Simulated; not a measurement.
Substrate model: beta-cristobalite SiO2(100) with geminal silanols, 2x2 cell, lowest Si atoms H-capped and held; cell 10.3 x 10.3 Å; in-plane lattice constant set by hand; about 5 Å thick over the host's atoms, 20 atoms held. Computed with PBE-D3(BJ) (plane waves to 420 eV, PAW). k mesh 1 x 1 x 1. The slab states were run without spin polarisation. Results hold for this slab, coverage and mesh. Each barrier is the saddle point's height over the relaxed start (climbing-image NEB, finished by a saddle search where needed); no vibrational corrections are included. A partial Hessian shows a single imaginary mode at the top, within the atoms moved. The ends were relaxed from one prepared geometry each.

The reaction: the surface fragment of TMG exchanges a second ligand with a neighbouring O-H group. It starts from the surface left by an earlier step (TMG exchanges a ligand with a surface O-H group and alkane forms), after CH4 has left. Bonds to break: O(40)-H(41), Ga(a0)-C(a1). Bonds to form or keep: O(40)-Ga(a0), H(41)-C(a1).

Relaxed start, atoms near the reaction:

| atom | x (Å) | y (Å) | z (Å) |
|---|---|---|---|
| Si(1) | 0.345 | 5.454 | 5.717 |
| Si(3) | 5.644 | 5.391 | 5.746 |
| Si(4) | 0.076 | 2.898 | 3.937 |
| Si(6) | 5.255 | 2.866 | 3.953 |
| Si(8) | 2.581 | 2.581 | 2.177 |
| O(13) | 0.574 | 1.662 | 4.870 |
| O(14) | -0.274 | 4.238 | 4.811 |
| O(15) | 0.541 | 6.834 | 4.884 |
| O(18) | 4.944 | 4.134 | 4.919 |
| O(19) | 5.737 | 6.701 | 4.755 |
| O(20) | 1.303 | 3.286 | 2.939 |
| O(24) | 3.903 | 2.484 | 3.137 |
| O(36) | 1.528 | 0.017 | 6.583 |
| O(40) | 1.900 | 5.018 | 6.181 |
| H(41) | 2.129 | 4.085 | 6.039 |
| O(42) | -0.559 | 5.679 | 7.042 |
| H(43) | -1.524 | 5.514 | 6.927 |
| O(44) | 4.108 | 0.780 | 6.726 |
| H(45) | 3.170 | 0.508 | 6.574 |
| O(50) | 4.867 | 5.719 | 7.088 |
| Ga(a0) | 3.183 | 5.741 | 7.891 |
| C(a1) | 2.944 | 4.175 | 9.037 |
| H(a2) | 1.890 | 4.043 | 9.308 |
| H(a3) | 3.303 | 3.275 | 8.521 |
| H(a4) | 3.531 | 4.289 | 9.958 |
| C(a5) | 2.488 | 7.583 | 7.844 |
| H(a6) | 2.975 | 8.209 | 8.601 |
| H(a7) | 2.728 | 7.974 | 6.846 |
| H(a8) | 1.403 | 7.577 | 8.014 |

**Question.** Is there a barrier, and what are it and the reaction energy?

**Answer.** Barrier 0.93 eV forward and 1.27 eV back, reaction energy -0.34 eV.

**Question.** How long are the bonds that change, at the top of the path?

**Answer.** 
| pair | start (Å) | top (Å) | end (Å) |
|---|---|---|---|
| O(40)-H(41) | 0.97 | 1.25 | 2.83 |
| O(40)-Ga(a0) | 2.26 | 2.03 | 1.81 |
| H(41)-C(a1) | 3.11 | 1.42 | 1.10 |
| Ga(a0)-C(a1) | 1.96 | 2.15 | 3.11 |

Here TMG is trimethylgallium. The cristobalite slab is an idealised model of a hydroxylated silica surface, not a relaxed bulk phase.
